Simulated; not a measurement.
## By hand: energy of the reaction between neutral defects in La2O3 (P-3m1)

We look at the energy of the reaction between neutral defects in La2O3 (P-3m1). Reaction: cell B + O2 (gas) → cell A. Negative: the products are lower in energy.

A: a supercell of 90 sites of La2O3 (P-3m1) with O off the lattice sites (6 O at 2.57 Å and 6 La at 2.69 Å); partly filled levels (a metallic host or states in the gap) with PBE; spin state with PBE: run without spin.

B: a supercell of 90 sites of La2O3 (P-3m1) with one empty O site amid 6 La; spin state with PBE: run without spin.

The program with PAW potentials; structures come from PBE relaxations, nuclei static, no net charge. The program runs with its default PAW set. Other levels take these structures. The lattices are those relaxed with PBE, so at other levels the solids can be strained, which adds to the spread. Larger cells are relaxed from a start prepared with the learned potential CHGNet, on a coarser mesh till forces fall under 0.03 eV/Å, which some starts already meet. A dispersion term (D3(BJ), or D4 for r2SCAN) was computed beside these levels and is taken off wherever the name lacks it. Spin-orbit coupling is left out. Cell A was relaxed from a symmetric start without a random move and without spin, so clearly less symmetric positions and magnetic states, which may lie lower, weren't tried. Cell B has symmetry P-3m1 and got no random move, so less symmetric positions, which may lie lower, weren't tried.

Total energies of the cells in eV, at zero smearing width. They compare only within one column; the weights balance every element.

```
cell          atoms  weight         r2SCAN     PBE+D3(BJ)
------------  -----  ------  -------------  -------------
A: La2O3:O_i     91      +1  -256986.35911  -256403.03188
B: La2O3:V_O     89      −1  -255850.27236  -255268.83472
O2 (gas)          2      −1    -1131.96020    -1129.94420
```

r2SCAN: (-256986.35911) − (-255850.27236) − (-1131.96020) = -4.127 eV.

PBE+D3(BJ): (-256403.03188) − (-255268.83472) − (-1129.94420) = -4.253 eV.

What follows from the r2SCAN value: Per mole of the reaction as written, -4.127 eV × 96.485 = -398.2 kJ.
